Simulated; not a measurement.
A structure of CuAl(Se,S)2 alloy cell AlCuSSe (chalcopyrite start) off equilibrium:

```
CELL_PARAMETERS angstrom
      5.49223    -0.00115     0.00050
     -0.00115     5.48947    -0.00019
      0.00098    -0.00037    10.82872
ATOMIC_POSITIONS crystal
  Cu 0.01423 0.01420 0.99299
  Cu 0.51700 0.48503 0.49349
  Cu 0.00067 0.47043 0.24534
  Cu 0.50077 0.99876 0.76808
  Al 0.98408 0.01545 0.49431
  Al 0.48966 0.49018 0.99430
  Al 0.49923 0.02372 0.24473
  Al 0.99819 0.49964 0.76731
  Se 0.25062 0.25107 0.63032
  Se 0.75081 0.74987 0.11987
  S  0.74842 0.24853 0.87995
  Se 0.24954 0.75265 0.37076
  S  0.25003 0.25127 0.11950
  Se 0.74723 0.74869 0.63016
  S  0.74935 0.25293 0.36899
  S  0.25018 0.74758 0.87990
```

Calculation: PBE (plane waves to 420 eV, PAW). Spin–orbit coupling is left out. Its k-point mesh 4×4×2, Fermi–Dirac width 0.01 eV.

**Question.** What forces act on the atoms (eV/Å, in the order given), and what is the pressure?

**Answer.** 
```json
[
 {"atom": "Cu1", "Fx": "-0.049", "Fy": "-0.086", "Fz": "0.069"},
 {"atom": "Cu2", "Fx": "-0.136", "Fy": "0.124", "Fz": "0.090"},
 {"atom": "Cu3", "Fx": "0.027", "Fy": "0.216", "Fz": "-0.032"},
 {"atom": "Cu4", "Fx": "-0.049", "Fy": "-0.034", "Fz": "-0.166"},
 {"atom": "Al5", "Fx": "0.319", "Fy": "-0.366", "Fz": "0.345"},
 {"atom": "Al6", "Fx": "0.120", "Fy": "0.233", "Fz": "0.256"},
 {"atom": "Al7", "Fx": "-0.065", "Fy": "-0.470", "Fz": "-0.017"},
 {"atom": "Al8", "Fx": "0.050", "Fy": "0.103", "Fz": "-0.602"},
 {"atom": "Se9", "Fx": "-0.261", "Fy": "0.023", "Fz": "-0.032"},
 {"atom": "Se10", "Fx": "-0.193", "Fy": "0.033", "Fz": "0.069"},
 {"atom": "S11", "Fx": "-0.041", "Fy": "0.300", "Fz": "0.033"},
 {"atom": "Se12", "Fx": "-0.028", "Fy": "0.304", "Fz": "0.019"},
 {"atom": "S13", "Fx": "0.315", "Fy": "0.036", "Fz": "0.004"},
 {"atom": "Se14", "Fx": "0.120", "Fy": "0.063", "Fz": "-0.029"},
 {"atom": "S15", "Fx": "-0.098", "Fy": "-0.131", "Fz": "-0.023"},
 {"atom": "S16", "Fx": "-0.031", "Fy": "-0.350", "Fz": "0.016"}
]
```

Pressure: -0.08 GPa.
